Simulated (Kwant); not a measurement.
Device: π system c1ccc2cc3cc4ccccc4cc3cc2c1 between two chain leads. The π system is taken as planar. Atoms are numbered from 0 in the order of the SMILES. Site energies (eV, carbon 0): [0.0, 0.0, 0.0, 0.0, 0.0, 0.0, 0.0, 0.0, 0.0, 0.0, 0.0, 0.0, 0.0, 0.0, 0.0, 0.0, 0.0, 0.0]. Bonds (i, j, β in eV): (0,1,-3) (1,2,-3) (2,3,-3) (3,4,-3) (4,5,-3) (5,6,-3) (6,7,-3) (7,8,-3) (8,9,-3) (9,10,-3) (10,11,-3) (11,12,-3) (12,13,-3) (13,14,-3) (14,15,-3) (15,16,-3) (16,17,-3) (17,0,-3) (16,3,-3) (14,5,-3) (12,7,-3). Leads: chains of hopping −4.5 eV, joined by −1.5 eV to atoms 2 and 6.

Site energies and bond integrals are typed Hückel values.

Computed with Kwant: Hückel tight-binding model, one pz orbital an atom, one spin, coherent transport at 0 K. Conductance is in e²/h.

Sweep values stay those of the base run.

Base results: transmission at E = 0 < 1e-12.

Problem. What follows from this one change: contacts moved from atoms [2, 6] to [0, 15]?

Solution. transmission at E = 0 < 1e-12 → 0.039.

Problem. What follows from this one change: contacts moved from atoms [2, 6] to [2, 17]?

Solution. transmission at E = 0 < 1e-12 → 0.069.
